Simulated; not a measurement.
The reference is SnS2 in the CdI2 type structure (space group P-3m1, No. 164; a = 3.661 Å, c = 5.965 Å; layered, stacked along the Cartesian z axis).

Calculations: r2SCAN+rVV10, no SOC, earlier PAW set.

Base values:

The volume per atom is 23.08 Å³ and the width of the top valence band is 1.31 eV.

One thing is altered: full substitution Sn → Ti; the structure is relaxed again.

Tabulated Pauling electronegativity and covalent radius: Sn 1.96, 1.39 Å; Ti 1.54, 1.60 Å.

Q: How does this affect the volume per atom?

A: The volume per atom shrinks by 3.80 Å³, from 23.08 Å³ to 19.28 Å³.

Q: How does this affect the valence-band top at Γ?

A: The valence-band top at Γ (three highest levels, from the VBM) comes out as 0.00, 0.00, -0.15 eV.

Q: What does the calculation give for the width of the top valence band after the change?

A: The width of the top valence band increases by 1.339 eV (1.31 eV → 2.64 eV).

The levels and masses belong to the bands next to the band gap. Stability against distortions was not tested. All final runs are without spin polarisation.
